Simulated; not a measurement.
# SrCl2: response to strain

Start from SrCl$_{2}$ in the fluorite structure (space group Fm-3m, No. 225; a = 6.908 Å).

Strains are applied to the cell and any free atomic positions relax.

Level of theory: PBEsol, PAW, 420 eV (without spin-orbit coupling).

Computed cases, in order: isotropic strain −3.00 %; isotropic strain −2.50 %; isotropic strain −2.00 %; isotropic strain −1.50 %; isotropic strain −1.00 %; isotropic strain −0.50 %; the unstrained base; isotropic strain +0.50 %; isotropic strain +1.00 %; isotropic strain +1.50 %; isotropic strain +2.00 %; isotropic strain +2.50 %; isotropic strain +3.00 %.

Question: Between which two neighbouring cases does the gap turn between direct and indirect?

Answer: Between isotropic strain −1.00 % (5.31 eV, direct at X) and isotropic strain −0.50 % (5.31 eV, indirect, X → Γ). The whole series: isotropic strain −3.00 %: 5.25 eV, direct at X; isotropic strain −2.50 %: 5.27 eV, direct at X; isotropic strain −2.00 %: 5.28 eV, direct at X; isotropic strain −1.50 %: 5.30 eV, direct at X; isotropic strain −1.00 %: 5.31 eV, direct at X; isotropic strain −0.50 %: 5.31 eV, indirect, X → Γ; the unstrained base: 5.25 eV, indirect, X → Γ; isotropic strain +0.50 %: 5.20 eV, indirect, X → Γ; isotropic strain +1.00 %: 5.14 eV, indirect, X → Γ; isotropic strain +1.50 %: 5.09 eV, indirect, X → Γ; isotropic strain +2.00 %: 5.03 eV, indirect, X → Γ; isotropic strain +2.50 %: 4.98 eV, indirect, X → Γ; isotropic strain +3.00 %: 4.93 eV, indirect, X → Γ.

Stability against distortions was not tested.
